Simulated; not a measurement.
The parent structure is GeSe in the GeS type structure (space group Pnma, No. 62; a = 10.520 Å, b = 3.824 Å, c = 4.143 Å; layered, stacked along the Cartesian x axis). Axes: x, y, z lie along a, b, c of the conventional cell.

One thing is altered: compressive biaxial strain of 2.51 % in the plane normal to [001], as in epitaxy on a mismatched substrate; the out-of-plane cell vector and the atoms relax.

Levels (PAW): PBEsol-D3(BJ) (420 eV, no SOC); r2SCAN (500 eV, without spin-orbit coupling); HSE06 (420 eV, scalar-relativistic without spin-orbit coupling).

One geometry, relaxed with PBEsol-D3(BJ), under each level:

```csv
level,band gap,lowest conduction level above the VBM at special points
PBEsol-D3(BJ),0.38 eV,Γ 0.38 eV; Y 0.70 eV; Z 1.06 eV; U 1.06 eV
r2SCAN,0.58 eV,Γ 0.58 eV; Y 1.01 eV; Z 1.33 eV; U 1.32 eV
HSE06,0.85 eV,Γ 0.85 eV; Y 1.19 eV; Z 1.56 eV
```

Single points use the geometry relaxed with PBEsol-D3(BJ). The hybrid gap comes from the SCF mesh plus the semilocal run's edge points and a few special points and is an upper bound. Whether these cells are dynamically stable was not tested.
